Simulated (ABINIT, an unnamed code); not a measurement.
An ABINIT input for a self-consistent single point of Ni3Hg (Pm-3m, 4 atoms in the cell) (DFT, PBEsol, plane waves, norm-conserving pseudopotentials (PseudoDojo nc-sr-04 PBEsol standard)):

```
# Ni3Hg, PseudoDojo nc-sr-04 PBEsol standard
pp_dirpath "./"
pseudos "Ni.upf, Hg.upf"
acell 3*1.0 Angstrom
rprim
         3.7449100000    0.0000000000    0.0000000000
         0.0000000000    3.7449100000    0.0000000000
         0.0000000000    0.0000000000    3.7449100000
natom 4
ntypat 2
znucl 28 80
typat 1 1 1 2
xcart
         0.0000000000    3.5384271307    3.5384271307
         3.5384271307    0.0000000000    3.5384271307
         3.5384271307    3.5384271307    0.0000000000
         0.0000000000    0.0000000000    0.0000000000
ecut 1333 eV
ixc -116133
nsppol 2
spinat
      0 0 2
      0 0 2
      0 0 2
      0 0 0
occopt 3
tsmear 0.1 eV
nband 51
kptopt 1
ngkpt 9 9 9
nshiftk 1
shiftk 0 0 0
nstep 80
tolvrs 1.0e-11
prtwf 0
prtden 0
prtvol 1
```

Q: Translate this input to the unnamed code.

A: This is the input that was run; spellings and numerical settings could be chosen otherwise.

Unnamed-code input:
```yaml
crystal:
  lattice:
    - [3.744910, 0.000000, 0.000000]
    - [0.000000, 3.744910, 0.000000]
    - [0.000000, 0.000000, 3.744910]
  atoms:
    - { symbol: Ni, position_ang: [0.000000, 1.872455, 1.872455], spin: 2.0 }
    - { symbol: Ni, position_ang: [1.872455, 0.000000, 1.872455], spin: 2.0 }
    - { symbol: Ni, position_ang: [1.872455, 1.872455, 0.000000], spin: 2.0 }
    - { symbol: Hg, position_ang: [0.000000, 0.000000, 0.000000] }
basis:
  ecutwfc: 420.0
kpoints:
  mp_grid:
    grid: [9, 9, 9]
hamiltonian:
  xc: pbesol
  pseudopotentials:
    paw: { folder: ./paw }
    kind: paw
magnetization:
  spin_polarized: true
scf:
  occupations:
    method: fermi_dirac
    width: 0.1
output:
  forces: true
  eigenvalues: true
  stress: true
```

Basis, cutoffs, solver keys and any potentials are the target program's own. This input uses DFT, PBEsol, plane waves, PAW files made with PBE. Both were run: pressure -7.51 GPa in ABINIT and -7.46 in the unnamed code; size of the net moment 0.26 μB/atom in ABINIT and 0.24 in the unnamed code. The unnamed code's pressure is the one without its finite-basis correction.

On the unnamed code: the starting cell comes from a database of computed structures (which also holds hypothetical and non-ambient phases and stackings), without a prior relaxation at this level. The moments shrank to a small part of their start, a low-spin state that need not be the lowest. With a pressure of about -7 GPa the cell is away from its equilibrium volume at this level.

On ABINIT: the starting cell comes from a database of computed structures (which also holds hypothetical and non-ambient phases and stackings), without a prior relaxation at this level. The moments shrank to a small part of their start, a low-spin state that need not be the lowest. With a pressure of about -8 GPa the cell is away from its equilibrium volume at this level.
